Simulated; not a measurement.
Start of a relaxation of (Ga,In)P alloy cell Ga5In3P8 (zinc blende start), prepared with a machine-learned potential:

```xyz
32
Lattice="-5.6482 5.6463 5.6461 5.6482 -5.6463 5.6461 5.6482 5.6463 -5.6461" Properties=species:S:1:pos:R:3 pbc="T T T"
Ga     5.6482     2.8028    -2.8231
Ga     5.5845     0.0000     0.0000
Ga     5.6482    -2.8028     2.8231
In     2.8241     5.6463    -2.7745
Ga     0.0637     0.0000     0.0000
Ga     2.8241     2.8231     0.0000
In     2.8241     0.0000     2.7745
Ga     5.6482     2.8435     2.8231
In     2.8241    -2.8231     5.6461
Ga     0.0637     5.6463     0.0000
Ga     0.0000     2.8028     2.8231
In     2.8241     5.6463     2.7745
Ga    -0.0637     0.0000     5.6461
In     2.8241     2.8231     5.6461
In    -2.8241     5.6463     2.8716
Ga    -2.8241     2.8231     5.6461
P      1.2647    -1.3951     4.2229
P      6.9129     1.3951     1.4232
P      1.3535     4.1479    -1.3339
P     -1.3535     1.4984     4.3122
P      1.3535     1.4984     1.3339
P      4.2947     4.1479     1.3339
P      4.3834     1.3951     4.2229
P     -4.2947     4.1479     4.3122
P     -1.2647     4.2512     1.4232
P      1.3535     7.1446     1.3339
P      1.2647     4.2512     4.2229
P      4.3834    -4.2512     4.2229
P      1.2647     1.3951     7.0693
P      4.3834     4.2512    -4.2229
P      4.2947     1.4984    -1.3339
P      4.2947    -1.4984     1.3339
```

These are PBE (plane waves to 420 eV, PAW) values and carry that method's errors. Spin–orbit coupling is left out. Its k-point mesh 3×3×3, Fermi–Dirac width 0.01 eV.

Held fixed: nothing of the cell; free forces relaxed under 0.03 eV/Å.

What does it relax into, and how much energy is released?

The energy falls by 0.092 eV, and the end has space group C222, which the start had and the run cannot lower.

```xyz
32
Lattice="-5.6896 5.6692 5.6694 5.6896 -5.6692 5.6694 5.6896 5.6692 -5.6694" Properties=species:S:1:pos:R:3 pbc="T T T"
Ga     5.6896     2.8482    -2.8347
Ga     5.6264     0.0000     0.0000
Ga     5.6896    -2.8482     2.8347
In     2.8448     5.6692    -2.8006
Ga     0.0633     0.0000     0.0000
Ga     2.8448     2.8346     0.0000
In     2.8448     0.0000     2.8006
Ga     5.6896     2.8210     2.8347
In     2.8448    -2.8346     5.6694
Ga     0.0633     5.6692     0.0000
Ga     0.0000     2.8482     2.8347
In     2.8448     5.6692     2.8006
Ga    -0.0633     0.0000     5.6694
In     2.8448     2.8346     5.6694
In    -2.8448     5.6692     2.8689
Ga    -2.8448     2.8346     5.6694
P      1.2907    -1.3902     4.2508
P      6.9803     1.3902     1.4186
P      1.3791     4.1710    -1.3589
P     -1.3791     1.4982     4.3105
P      1.3791     1.4982     1.3589
P      4.3105     4.1710     1.3589
P      4.3990     1.3902     4.2508
P     -4.3105     4.1710     4.3105
P     -1.2907     4.2791     1.4186
P      1.3791     7.1674     1.3589
P      1.2907     4.2791     4.2508
P      4.3990    -4.2791     4.2508
P      1.2907     1.3902     7.0880
P      4.3990     4.2791    -4.2508
P      4.3105     1.4982    -1.3589
P      4.3105    -1.4982     1.3589
```
